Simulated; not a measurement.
An input (plane-wave PAW DFT at the r2SCAN+rVV10 level (500 eV), no spin-orbit coupling):

Input:
```yaml
crystal:
  lattice:
    - [2.499254151, 0, 0]
    - [-1.2496270755, 2.1644175853, 0]
    - [0, 0, 7.0046011828]
  atoms:
    - { symbol: B, position: [0.3333333333, 0.6666666667, 0.25] }
    - { symbol: N, position: [0, 0, 0.25] }
    - { symbol: B, position: [0.6666666667, 0.3333333333, 0.75] }
    - { symbol: N, position: [0, 0, 0.75] }
basis: { ecutwfc: 500, ecutrho_ratio: 4, xc_grid: 4, fft_grid_basis: typed }
kpoints: { mp_grid: { grid: [15, 15, 5] } }
hamiltonian:
  xc: r2scan
  dispersion: rvv10
  pseudopotentials: { kind: paw }
scf: { occupations: { method: fermi_dirac, width: 0.05 }, convergence: { dr2_threshold: 0.0000000004 } }
output: { forces: true, stress: true }
checkpoint: { write: state.ck, write_every: 1000 }
```

Q: Which set-up lines will the program print for symmetry, k-points, plane waves at Γ and bands?

A: Space group P63/mmc (ITA 194) with 24 operations, k-points 81 of 1125, 991 plane waves at Γ, 12 bands.

Relaxations keep the symmetry of their start, so a distortion to a lower symmetry or another phase is not found.
